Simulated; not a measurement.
For GePd2 (P-62m, No. 189; cell taken from a computed entry), PBE-D3(BJ) (PAW) gives:

- equilibrium lattice constant a: 6.739 Å
- c axis length: 3.391 Å
- cohesive energy: 4.83 eV/atom

### Question
What does r²SCAN+rVV10 (plane waves, PAW) give for the same quantities?

### Answer

- lattice constant a: 6.673 Å (shrinks by 1.0 %)
- lattice parameter c: 3.471 Å (grows by 2.4 %)
- cohesive energy: 4.84 eV/atom (stays essentially unchanged)

Changes are worked out from the printed values.

Unless a cell is named, each level is at its own relaxed cell (PBE-D3(BJ) 14.82, r²SCAN+rVV10 14.88 Å³/atom).

The crystal itself was run without spin with PBE-D3(BJ), r²SCAN+rVV10; a magnetic state was not tried in these runs.

Caveats: the relaxation could not lower the start's symmetry, so the cell can be a saddle point above a distorted one (PBE-D3(BJ), r²SCAN+rVV10). The program's density-functional and Hartree–Fock values are scalar-relativistic unless marked +SOC, with PAW data made under PBE.
